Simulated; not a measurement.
Short convergence ladders for a (110) slab of InN (cut from a parent of space group no. 216; 12 atoms in the cell)

```
InN
1.0
    4.95510     0.00000     0.00000
    0.00000     3.50379     0.00000
    0.00000     0.00000    22.75949
In N
6 6
Direct
  0.00000   0.75000   0.38454
  0.50000   0.25000   0.30756
  0.00000   0.75000   0.53849
  0.50000   0.25000   0.46151
  0.00000   0.75000   0.69244
  0.50000   0.25000   0.61546
  0.25000   0.75000   0.30756
  0.75000   0.25000   0.38454
  0.25000   0.75000   0.46151
  0.75000   0.25000   0.53849
  0.25000   0.75000   0.61546
  0.75000   0.25000   0.69244
```

Base method: LDA (PW92), default PAW files made with PBE (plane waves).

Base settings: basis.ecutwfc = 420 eV; kpoints.mp_grid.grid = 3 4 1; hamiltonian.xc = lda; hamiltonian.pseudopotentials = {kind: paw} (the program's default PAW files); scf.occupations.method = fermi_dirac; scf.occupations.width = 0.02 eV.

The count of work is k-points × plane waves × bands × iterations; it is no time. Core times come from one kind of shared machine, to one figure; runs under 30 s give none.

**The k-point mesh**

Only quantities that move along the ladder and can be compared are tabulated.

| kpoints.mp_grid.grid | free energy less the last step's (meV/atom) | largest difference of a force vector from the last step's (eV/Å) | gap on the mesh (eV) | count of work / last | core time / last (rough) |
|---|---|---|---|---|---|
| 2 2 1 | 112.07 | 0.243 | 0.123 | 0.057 | – |
| 2 3 1 | 19.94 | 0.062 | 0.181 | 0.057 | – |
| 3 3 1 | 20.79 | 0.061 | 0.180 | 0.057 | – |
| 3 4 1 | 5.03 | 0.025 | 0.200 | 0.086 | – |
| 4 5 1 | 1.47 | 0.015 | 0.209 | 0.13 | – |
| 4 6 1 | 0.52 | 0.009 | 0.213 | 0.17 | – |
| 5 7 1 | 0.18 | 0.005 | 0.215 | 0.17 | 0.2 |
| 6 8 1 | 0.07 | 0.003 | 0.209 | 0.29 | 0.3 |
| 7 9 1 | 0.04 | 0.002 | 0.213 | 0.29 | 0.3 |
| 8 11 1 | 0.00 | 0.001 | 0.218 | 0.43 | 0.4 |
| 9 13 1 | -0.01 | 0.000 | 0.217 | 0.50 | 0.5 |
| 11 15 1 | 0.00 | 0.000 | 0.208 | 0.69 | 0.7 |
| 13 18 1 | 0.00 | 0.000 | 0.210 | 1.0 | 1 |

Coarsest kpoints.mp_grid.grid that holds the forces within 0.02 eV/Å of the last step, with all finer ones: 4 5 1, at 0.13 of the last step's count of work; the step before is off by 0.025 eV/Å.

Coarsest kpoints.mp_grid.grid that holds the free energy within 2 meV/atom of the last step, with all finer ones: 4 5 1, at 0.13 of the last step's count of work; the step before is off by 5.0 meV/atom.

Two neighbours can agree and both be off: 2 3 1 and 3 3 1 differ by 0.85 meV/atom in the free energy, yet lie about 20 meV/atom from the last step.

The gap on the mesh jumps up and down from mesh to mesh; it is no smooth measure of convergence.

**The depth of the relaxed slab**

On a (110) slab of InN (cut from a parent of space group no. 216; 4 atoms in the cell), and deeper slabs.

In this ladder: relax = atoms; relax.f_tol = 0.02 eV/Å.

Surface energy = (E_slab − N e_bulk)/2A, with e_bulk from the bulk crystal on its finest mesh (328 k-points); errors per atom of slab and bulk, whose meshes differ, grow with N.

The mesh stays at the base's, so the ladder's end is converged at best in this setting alone.

Only quantities that move along the ladder and can be compared are tabulated.

```csv
atoms,surface energy (J/m²),gap on the mesh (eV),relaxation steps,core time / last (rough)
4,1.382,1.158,6,–
8,1.628,0.633,5,0.2
16,1.664,0.305,5,0.6
20,1.674,0.234,5,1
```

Smallest size that holds the surface energy within 0.02 J/m²: not settled. On the 12-atom slab the base mesh leaves the free energy 5.0 meV/atom too high. Against a bulk energy from a fine mesh, such an error adds up with the number of atoms, and can account for much of the rise from 8 atoms on.

Smallest size that holds the gap on the mesh within 0.1 eV: not settled: the last two steps still differ by 0.072 eV, over half the tolerance, so the ladder does not show it.

On the base run: the starting cell has typed, rounded lattice constants, without a prior relaxation at this level. The slab is cut from that crystal, and its faces are unrelaxed. Its lattice was rescaled by up to half a per cent. Spin polarisation is off, though cut faces can carry moments; a gap of a slab can lie between surface states. In the base run, forces exceed 1 eV/Å.

Keys are those of the program.
